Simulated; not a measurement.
Results of r²SCAN (plane waves, PAW) for CsCl-type FeAl.

Run with plane-wave cutoff 600 eV, 22×22×22 k mesh, Fermi–Dirac smearing of 0.034 eV (width set automatically), no spin polarisation (this leaves out the ferromagnetic state that semilocal functionals tend to favour for FeAl), scalar-relativistic PAW data made under PBE.

Computed at the level's own relaxed cell.

```
CELL_PARAMETERS angstrom
      2.84285     0.00000     0.00000
      0.00000     2.84285     0.00000
      0.00000     0.00000     2.84285
ATOMIC_POSITIONS crystal
  Al 0.50000 0.50000 0.50000
  Fe 0.00000 0.00000 0.00000
```

**Question.** Give the elastic tensor (Voigt notation, GPa, ions relaxed, in the Cartesian axes of the cell as printed).

**Answer.** 
```
  296.2   147.0   147.0     0.0     0.0     0.0
  147.0   296.2   147.0     0.0     0.0     0.0
  147.0   147.0   296.2     0.0     0.0     0.0
    0.0     0.0     0.0   162.2     0.0     0.0
    0.0     0.0     0.0     0.0   162.2     0.0
    0.0     0.0     0.0     0.0     0.0   162.2
```

Computed values are for the static lattice.
